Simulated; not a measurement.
Consider the formation energy of the neutral V_O in NiO (distorted rock salt, R-3m). Reaction: 32 NiO (distorted rock salt) → cell A + 1/2 O2 (gas).

Cell A: a supercell of 64 sites of NiO (distorted rock salt, R-3m) with one empty O site amid 6 Ni; spin state with PBE: moments up on 16 and down on 16 atoms, net moment 0.0 μB a cell, k-point mesh 3×3×3.
```yaml
crystal:
  lattice:
    - [8.38645, -0.01834, -0.01834]
    - [-0.01834, 8.38645, -0.01834]
    - [-0.01834, -0.01834, 8.38645]
  atoms:
    - { symbol: Ni, position: [0.00038, 0.99973, 0.99973] }
    - { symbol: O, position: [0.25000, 0.00000, 0.00000] }
    - { symbol: Ni, position: [0.99870, 0.24870, 0.24870] }
    - { symbol: O, position: [0.24926, 0.25173, 0.25173] }
    - { symbol: Ni, position: [0.24994, 0.99877, 0.25218] }
    - { symbol: O, position: [0.00021, 0.99932, 0.25021] }
    - { symbol: Ni, position: [0.24994, 0.25218, 0.99877] }
    - { symbol: O, position: [0.00021, 0.25021, 0.99932] }
    - { symbol: Ni, position: [0.00218, 0.99877, 0.49994] }
    - { symbol: O, position: [0.25000, 0.99999, 0.50000] }
    - { symbol: Ni, position: [0.00022, 0.25022, 0.74932] }
    - { symbol: O, position: [0.25000, 0.25395, 0.74605] }
    - { symbol: Ni, position: [0.25006, 0.00123, 0.74782] }
    - { symbol: O, position: [0.00051, 0.00000, 0.74949] }
    - { symbol: Ni, position: [0.24731, 0.26390, 0.49731] }
    - { symbol: O, position: [0.00173, 0.25173, 0.49926] }
    - { symbol: Ni, position: [0.00218, 0.49994, 0.99877] }
    - { symbol: O, position: [0.25000, 0.50000, 0.99999] }
    - { symbol: Ni, position: [0.00022, 0.74932, 0.25022] }
    - { symbol: O, position: [0.25000, 0.74605, 0.25395] }
    - { symbol: Ni, position: [0.24731, 0.49731, 0.26390] }
    - { symbol: O, position: [0.00173, 0.49926, 0.25173] }
    - { symbol: Ni, position: [0.25006, 0.74782, 0.00123] }
    - { symbol: O, position: [0.00051, 0.74949, 0.00000] }
    - { symbol: Ni, position: [0.01390, 0.49731, 0.49731] }
    - { symbol: Ni, position: [0.00068, 0.74978, 0.74978] }
    - { symbol: O, position: [0.25074, 0.74827, 0.74827] }
    - { symbol: Ni, position: [0.25269, 0.50269, 0.73608] }
    - { symbol: O, position: [0.00395, 0.50000, 0.74605] }
    - { symbol: Ni, position: [0.25269, 0.73608, 0.50269] }
    - { symbol: O, position: [0.00395, 0.74605, 0.50000] }
    - { symbol: Ni, position: [0.49962, 0.00027, 0.00027] }
    - { symbol: O, position: [0.75000, 0.00000, 0.00000] }
    - { symbol: Ni, position: [0.49932, 0.25022, 0.25022] }
    - { symbol: O, position: [0.74932, 0.25021, 0.25021] }
    - { symbol: Ni, position: [0.74973, 0.99973, 0.25038] }
    - { symbol: O, position: [0.49949, 0.00000, 0.25051] }
    - { symbol: Ni, position: [0.74973, 0.25038, 0.99973] }
    - { symbol: O, position: [0.49949, 0.25051, 0.00000] }
    - { symbol: Ni, position: [0.49782, 0.00123, 0.50006] }
    - { symbol: O, position: [0.75000, 0.00000, 0.50000] }
    - { symbol: Ni, position: [0.49978, 0.25068, 0.74978] }
    - { symbol: O, position: [0.75000, 0.25051, 0.74949] }
    - { symbol: Ni, position: [0.75027, 0.00027, 0.74962] }
    - { symbol: O, position: [0.49980, 0.00068, 0.74980] }
    - { symbol: Ni, position: [0.74877, 0.25218, 0.49994] }
    - { symbol: O, position: [0.49605, 0.25395, 0.50000] }
    - { symbol: Ni, position: [0.49782, 0.50006, 0.00123] }
    - { symbol: O, position: [0.75000, 0.50000, 0.00000] }
    - { symbol: Ni, position: [0.49978, 0.74978, 0.25068] }
    - { symbol: O, position: [0.75000, 0.74949, 0.25051] }
    - { symbol: Ni, position: [0.74877, 0.49994, 0.25218] }
    - { symbol: O, position: [0.49605, 0.50000, 0.25395] }
    - { symbol: Ni, position: [0.75027, 0.74962, 0.00027] }
    - { symbol: O, position: [0.49980, 0.74980, 0.00068] }
    - { symbol: Ni, position: [0.48608, 0.50269, 0.50269] }
    - { symbol: O, position: [0.74999, 0.50000, 0.50000] }
    - { symbol: Ni, position: [0.50131, 0.75131, 0.75131] }
    - { symbol: O, position: [0.75068, 0.74980, 0.74980] }
    - { symbol: Ni, position: [0.75123, 0.50006, 0.74782] }
    - { symbol: O, position: [0.49827, 0.50074, 0.74827] }
    - { symbol: Ni, position: [0.75123, 0.74782, 0.50006] }
    - { symbol: O, position: [0.49827, 0.74827, 0.50074] }
```

Reference: NiO (distorted rock salt, R-3m), 64 atoms in the cell, the relaxed perfect crystal repeated, atoms not moved again; spin state with PBE: moments up on 16 and down on 16 atoms, net moment 0.0 μB a cell, k-point mesh 3×3×3 on the run's own vectors.

Reference: an isolated O2 molecule (triplet) in a box of 11 × 11 × 13 Å.

Plane-wave PAW calculations with the program, its PAW set soft_1, cutoff 420 eV, 500 eV for r2SCAN. The structures are at rest with PBE, within the held lattices; other levels are single points on them. HSE06 runs on coarser k-point meshes, mended by the PBE difference between the two meshes. Neutral cells; Fermi-Dirac smearing of at most 0.05 eV in the solids, energies taken to zero width. The lattices are those relaxed with PBE, so at other levels the solids can be strained, which adds to the spread. Larger cells are relaxed from a start prepared with the learned potential CHGNet, on a coarser mesh till forces fall under 0.03 eV/Å, which some starts already meet. A dispersion term (D3(BJ), or D4 for r2SCAN) was computed beside these levels and is taken off wherever the name lacks it. Space groups of crystals are read within 0.01 Å. Nuclei at rest; no vibrational terms. No structure search was made; lower ones may exist. No Hubbard U is applied. No search over spin orders was made beyond those shown. Values are for these cell sizes. Mesh and cell size may move defect energies by 0.1 eV or more. The value holds for the reservoirs listed; other chemical potentials shift it. Cell A has symmetry R-3m within 0.02 Å and got no random move, so less symmetric positions, which may lie lower, weren't tried.

Question: Estimate the value that HSE06 returns for this input.

Answer: 4.26 eV, for 32 NiO (distorted rock salt) → cell A + 1/2 O2 (gas).

Question: How does the value move with the functional?

Answer: 
```json
[
 {"Level": "r2SCAN", "value (eV)": "4.03", "less HSE06": "-0.23"}
]
```

The levels shown span 0.23 eV, from r2SCAN (4.03) to HSE06 (4.26).
